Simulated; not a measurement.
A set of cells, compared by their band gap.

Cell A: I (Cmce), 4 atoms in the cell, k-point mesh 8×8×4 on the run's own vectors.
```
CELL_PARAMETERS angstrom
      3.66879    -2.24238     0.00000
     -3.66879    -2.24238     0.00000
      0.00000     0.00000    -9.64988
ATOMIC_POSITIONS crystal
  I  0.32895 0.32895 0.62241
  I  0.82895 0.82895 0.87759
  I  0.67105 0.67105 0.37759
  I  0.17105 0.17105 0.12241
```

Cell B: I (fcc, Fm-3m), 1 atom in the cell; this is a structure built by hand that this text hasn't matched to a measured one, k-point mesh 12×12×12 on the run's own vectors.
```
I
1.0
    0.00000     2.54117     2.54117
    2.54117     0.00000     2.54117
    2.54117     2.54117     0.00000
I
1
Cartesian
  0.00000   0.00000   0.00000
```

Plane-wave PAW calculations with the program, its default PAW set, cutoff 420 eV, 500 eV for r2SCAN. The structures are at rest with PBE+D3(BJ); other levels are single points on them. Neutral cells; Fermi-Dirac smearing of at most 0.05 eV in the solids, energies taken to zero width. The lattices are those relaxed with PBE+D3(BJ), so at other levels the solids can be strained, which adds to the spread. Spin-orbit coupling is left out. A dispersion term ran beside these levels; it doesn't touch the electrons. Gaps are highest filled to lowest empty Kohn-Sham level on the run's k-point mesh, states of defects and surfaces included; edges off the mesh make the true gap smaller, and under 0.08 eV counts as none.

Problem. Give the band gap (eV) at the level PBE, cell by cell.

Solution. 
| system | PBE |
|---|---|
| A | 0.84 (indirect) |
| B | none |

With PBE the value of A exceeds that of B by 0.84 eV.

Problem. How do the other levels compare?

Solution. 
| system | r2SCAN |
|---|---|
| A | 1.01 (indirect) |
| B | none |

With r2SCAN the value of A exceeds that of B by 1.01 eV.
